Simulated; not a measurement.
## Unnamed-code run on CaCu2P2 (I4/mmm, 5 atoms in the cell): self-consistent single point

Computed with LDA (PW92), PAW files made with PBE (plane waves; the unnamed code).

Input as run:

Unnamed-code input:
```yaml
crystal:
  lattice:
    - [-2.003245, 2.003245, 4.836495]
    - [2.003245, -2.003245, 4.836495]
    - [2.003245, 2.003245, -4.836495]
  atoms:
    - { symbol: Ca, position: [0.000000, 0.000000, 0.000000] }
    - { symbol: Cu, position: [0.750000, 0.250000, 0.500000] }
    - { symbol: Cu, position: [0.250000, 0.750000, 0.500000] }
    - { symbol: P, position: [0.618780, 0.618780, 0.000000] }
    - { symbol: P, position: [0.381220, 0.381220, 0.000000] }
kpoints:
  mp_grid: { grid: [9, 9, 9] }
hamiltonian:
  xc: lda
  pseudopotentials: { paw: { folder: ./paw }, kind: paw }
scf:
  occupations: { method: gaussian, width: 0.1 }
output:
  forces: true
  eigenvalues: true
  stress: true
```

Log, with long lists cut:

```
WARN basis.ecutwfc = 420 eV, the default
WARN dft: RAYON_NUM_THREADS=1 ignored (pool sized by the plan → 1); use --threads N
Pseudopotentials: kind: paw
Pseudopotential: Ca, paw, valence charge 10
Pseudopotential: Cu, paw, valence charge 19
Pseudopotential: P, paw, valence charge 5
Crystal: 5 atoms, lattice volume = 77.635 Å³
Basis set: ecut = 420 eV, 1509 PW (Γ)
Bands: 35, of which v1, the nominal top of the filled ones, is band 29 counted from 1 (28 counted from 0)
Symmetry: 16 space group operations
Space group: I4/mmm (ITA 139), of the structure as read, at distance tolerance 4.3e-5 Å
k-points: 75 of 729
PAW frozen core: Ca, regenerated for the run's functional, and the local potential with it
PAW frozen core: Cu, regenerated for the run's functional, and the local potential with it
PAW frozen core: P, regenerated for the run's functional, and the local potential with it
Initial density: superposition of atomic densities (chi_scale 0.1, normalization cell, long waves kept (reshape's long-wave potential 0.00 eV rms))
Initial wavefunctions: pseudopotential atomic-orbital guess
Eigensolver: davidson
Functional: x = slater, c = lda
SCF iter   1: F=—  HF=-16349.229550 eV  |F-HF|=—  |Δ(HF+E_count)|=         —  Δρ=4.73e-1  dr2=1.56e2  ethr=3.10e-3  ⟨swp⟩=9.0  Hψ=13988  notcnv=0
all-band conjugate gradients solve this SCF's bands
preconditioner: auto → Kerker (q_TF=auto, 2.599 Å⁻¹)
SCF iter   2: F=—  HF=-16342.405340 eV  |F-HF|=—  |Δ(HF+E_count)|=    6.82e0  Δρ=2.11e-1  dr2=2.97e1  ethr=3.10e-3  ⟨swp⟩=4.2  Hψ=5753  notcnv=0  defer=47
SCF iter   3: F=—  HF=-16340.101328 eV  |F-HF|=—  |Δ(HF+E_count)|=    2.30e0  Δρ=8.58e-2  dr2=6.47e0  ethr=3.10e-3  ⟨swp⟩=2.3  Hψ=4676  notcnv=0  defer=93
SCF iter   4: F=—  HF=-16339.432277 eV  |F-HF|=—  |Δ(HF+E_count)|=   6.69e-1  Δρ=4.45e-2  dr2=1.78e0  ethr=3.10e-3  ⟨swp⟩=2.1  Hψ=3577  notcnv=0  defer=93
SCF iter   5: F=—  HF=-16339.261081 eV  |F-HF|=—  |Δ(HF+E_count)|=   1.71e-1  Δρ=2.01e-2  dr2=5.16e-1  ethr=3.06e-3  ⟨swp⟩=2.0  Hψ=2705  notcnv=0  defer=93
SCF iter   6: F=—  HF=-16339.170013 eV  |F-HF|=—  |Δ(HF+E_count)|=   9.11e-2  Δρ=2.44e-3  dr2=7.46e-3  ethr=8.90e-4  ⟨swp⟩=2.8  Hψ=4193  notcnv=0  defer=98
SCF iter   7: F=—  HF=-16339.170548 eV  |F-HF|=—  |Δ(HF+E_count)|=   5.35e-4  Δρ=3.02e-3  dr2=7.46e-3  ethr=1.29e-5  ⟨swp⟩=2.0  Hψ=3672  notcnv=0  defer=98
SCF iter   8: F=—  HF=-16339.169468 eV  |F-HF|=—  |Δ(HF+E_count)|=   1.08e-3  Δρ=1.30e-3  dr2=1.48e-3  ethr=1.29e-5  ⟨swp⟩=1.6  Hψ=2591  notcnv=0  defer=98
SCF iter   9: F=—  HF=-16339.169205 eV  |F-HF|=—  |Δ(HF+E_count)|=   2.62e-4  Δρ=2.87e-4  dr2=7.09e-5  ethr=2.55e-6  ⟨swp⟩=2.0  Hψ=3210  notcnv=0  defer=98
SCF iter  10: F=—  HF=-16339.169192 eV  |F-HF|=—  |Δ(HF+E_count)|=   1.29e-5  Δρ=2.20e-5  dr2=5.41e-7  ethr=1.22e-7  ⟨swp⟩=2.1  Hψ=4125  notcnv=0  defer=98
SCF iter  11: F=-16339.169192 eV  HF=-16339.169192 eV  |F-HF|=6.03e-8  |Δ(HF+E_count)|=   1.07e-7  Δρ=7.86e-6  dr2=6.58e-8  ethr=1.72e-10  ⟨swp⟩=13.1  Hψ=13950  notcnv=0
SCF 1 converged in 11 iterations: F = -16339.169192 eV  dr2 = 6.58e-8
SCF converged after 11 iterations
Free energy (F): -16339.169192 eV
Harris-Foulkes:  -16339.169192 eV  (|F-HF|=6.03e-8)
Internal energy: -16339.162048 eV  (E = F + TS)
E sigma→0 (E₀):  -16339.165620 eV
Entropy (-TS):   -0.007144 eV (-1.429 meV/atom)
Fermi energy:    12.371067 eV
--- Per-component energies (eV) ---
  E_band       = -965.748416
  E_kinetic    = 920.744423
  E_local      = -12678.812009  (includes V_loc(G=0)·N_el)
  E_nonlocal   = 1946.218567
  E_hartree    = 5440.743938
  E_xc         = -411.515027
  E_vxc        = -463.235382  (∫ρ·V_xc dr)
  E_paw        = -5371.212780  (= ΣΔE_a)
  E_vpaw       = -1572.175977  (= ΣTr[D̂ρ^β])
  E_aug_tail   = 0.001815  (compensation charges beyond the density's cutoff)
  E_ewald      = -6186.748169
  E_core_change = 1.417191  (= ΣΔE_core)
  E_smearing   = -0.007144  (= −TS)
  E_closure    = 0.000000  (closes the sum)
  Σ components = -16339.169192   (vs F -16339.169192, Δ=0.00e0)
--- Forces (eV/Å), atoms counted from 1 ---
  atom   1  Ca     0.00000000     0.00000000     0.00000000
  atom   2  Cu     0.00000000    -0.00000000     0.00000000
  atom   3  Cu     0.00000000    -0.00000000     0.00000000
  atom   4  P     -0.00000000     0.00000000     0.26426995
  atom   5  P      0.00000000    -0.00000000    -0.26426995
  max |Σ_I F_I| component: 1.26e-17 eV/Å
--- Stress (GPa, compression-positive) ---
       -6.231996       0.000000       0.000000
        0.000000      -6.231996       0.000000
        0.000000      -0.000000      -5.201361
  P = ⅓ Tr σ = -5.8885 GPa (-58.885 kbar)
  The stress holds the Pulay correction. Without it, at fixed plane waves, as pw.x and ABINIT print it: P = -5.9315 GPa
--- Band table (eV; the first three rows and the last of 75) ---
  k-point 0: bands = ["-100.4728", "-100.4706", "-58.3002", "-58.3002", "-58.2931", "-58.2903", "-58.2847", "-58.2847", "-28.5243", "-9.8375", "-9.8082", "-9.8082", "-1.4531", "2.3100", "4.6990", "7.0500", "7.0500", "7.6780", "7.8480", "8.1223", [...]
  k-point 1: bands = ["-100.4727", "-100.4708", "-58.3004", "-58.2983", "-58.2930", "-58.2905", "-58.2867", "-58.2846", "-28.5232", "-9.8350", "-9.8215", "-9.8167", "-1.3006", "2.2827", "4.8178", "6.8209", "7.0744", "7.7525", "7.8045", "7.8458", [...]
  k-point 2: bands = ["-100.4723", "-100.4711", "-58.3009", "-58.2933", "-58.2925", "-58.2918", "-58.2909", "-58.2842", "-28.5205", "-9.8497", "-9.8382", "-9.8290", "-0.9218", "2.2305", "5.0275", "6.4977", "7.0330", "7.1361", "7.8055", "7.8962", [...]
  k-point 74: bands = ["-100.4727", "-100.4707", "-58.2998", "-58.2998", "-58.2930", "-58.2904", "-58.2852", "-58.2852", "-28.5235", "-9.8504", "-9.8208", "-9.8072", "-0.5303", "0.4170", "6.0476", "7.2460", "7.3002", "7.4023", "7.6053", "7.7309", [...]
```

The run converged in 11 iterations.

The starting cell comes from a database of computed structures (which also holds hypothetical and non-ambient phases and stackings), without a prior relaxation at this level. Spin polarisation is off. With a pressure of about -6 GPa the cell is away from its equilibrium volume at this level. The unnamed code's pressure includes its estimate of the finite-basis (Pulay) stress. The run gives no clean gap (levels at the Fermi energy touch, overlap or are partly filled at this smearing), which alone does not show that the compound is a metal.
